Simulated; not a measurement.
Take Ba in the bcc (W type) structure (space group Im-3m, No. 229; a = 5.0200 Å) as the base. Axes: x, y, z lie along the cube axes.

(Cell as relaxed with PBE.)

Levels (PAW, earlier PAW set): PBE (420 eV, spin-orbit coupling left out); PBEsol (420 eV, spin-orbit coupling left out).

Each level relaxes its own structure.

| base | PBE | PBEsol |
|---|---|---|
| volume per atom | 63.25 Å³ | 58.17 Å³ |
| lattice parameter a | 502.0 pm | 488.2 pm |
| band gap | zero | zero |

It is then changed as follows: a free-standing slab of 5 layers (5 atoms, 1 a layer) is cut normal to [110], with 15 Å of vacuum and the in-plane cell held at bulk.

```tsv
quantity	PBE	PBEsol
shortest interatomic distance	427.9 pm	?
excess energy per area of both faces (slab less bulk energy over the cell's area: twice a surface energy) (uncertain by up to 0.05 J/m²)	0.62 J/m²	?
band gap	zero	?
```

Task: What does PBEsol give?

Result: 
- shortest interatomic distance, PBEsol: 417.1 pm
- excess energy per area of both faces (slab less bulk energy over the cell's area: twice a surface energy) (uncertain by up to 0.05 J/m²), PBEsol: 0.74 J/m²
- band gap, PBEsol: zero

PBE's shortest interatomic distance lies 10.8 pm above PBEsol's (2.6 %); PBE's excess energy per area of both faces lies 0.12 J/m² below PBEsol's; the two agree on the band gap. Neither level is exact; PBEsol is the comparison here, not a measurement.

Slab and bulk use different k-meshes, which limits the precision of the excess energy. Stability against distortions was not tested.
